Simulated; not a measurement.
**A computed series for Mg2Si: response to strain**

Consider Mg2Si (space group Fm-3m, No. 225; a = 6.340 Å). Axes: x, y, z lie along the cube axes.

Strains are applied to the cell and any free atomic positions relax; under biaxial strain the out-of-plane vector relaxes too.

The values are results of plane-wave PAW DFT at the r2SCAN level (unnamed code 500 eV), without spin-orbit coupling, earlier PAW set, not measurements.

Candidates:
(a) biaxial strain −1.08 %, plane normal [111], relaxed out of plane
(b) biaxial strain −4.44 %, plane normal [110], relaxed out of plane
(c) uniaxial strain ε_xx = +2.38 %

Notes on the quantities. energy relative to the base: free energy F.

Q: Order them by energy relative to the base, highest first.

A: (b) biaxial strain −4.44 %, plane normal [110], relaxed out of plane (+41 meV/atom), (c) uniaxial strain ε_xx = +2.38 % (+4.6 meV/atom), (a) biaxial strain −1.08 %, plane normal [111], relaxed out of plane (+2.2 meV/atom)

A case with no gap was solved on a k-mesh chosen for an insulator, which is coarse for it. Whether these cells are dynamically stable was not tested. The final runs are not spin-polarised.
